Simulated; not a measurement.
Band offset of GaP/InP (001) on GaAs by the potential line-up, from a (001) superlattice of 6 double layers of GaP and 6 of InP (both in the zinc blende type), in-plane lattice that of GaAs; the cell holds Ga6P12In6. Offsets are the edge of InP less that of GaP.

Methods: PBE (plane waves to 420 eV, PAW); r2SCAN (plane waves to 500 eV, PAW); HSE06 (plane waves to 420 eV, PAW); HSE06 with spin-orbit coupling (plane waves to 420 eV, PAW). Geometries and values that name no level are of the first. Values not marked SOC have no spin–orbit coupling; PBE gaps are too small against experiment. Its k-point mesh 6×6×1, Fermi–Dirac width 0.01 eV. HSE06 ran on meshes of its own (4×4×1, 5×5×4, 5×5×3, 4×4×3); its edges and gaps are taken over the mesh and over extra points off it, mostly where PBE has its edges.

| quantity (eV) | GaP | InP |
|---|---|---|
| valence edge over the mean potential of the bulk, strained in plane to GaAs and relaxed along [001] (HSE06) | 2.800 | 3.254 |
| conduction edge over the same (HSE06) | 4.474 | 4.508 |

In the superlattice the mean electrostatic potential energy in InP lies -0.463 eV against that in GaP (PBE).

### Question
Work out the offsets.

### Answer
Valence: 3.254 − (2.800) + (-0.463) = -0.01 eV. Conduction: 4.508 − (4.474) + (-0.463) = -0.43 eV.
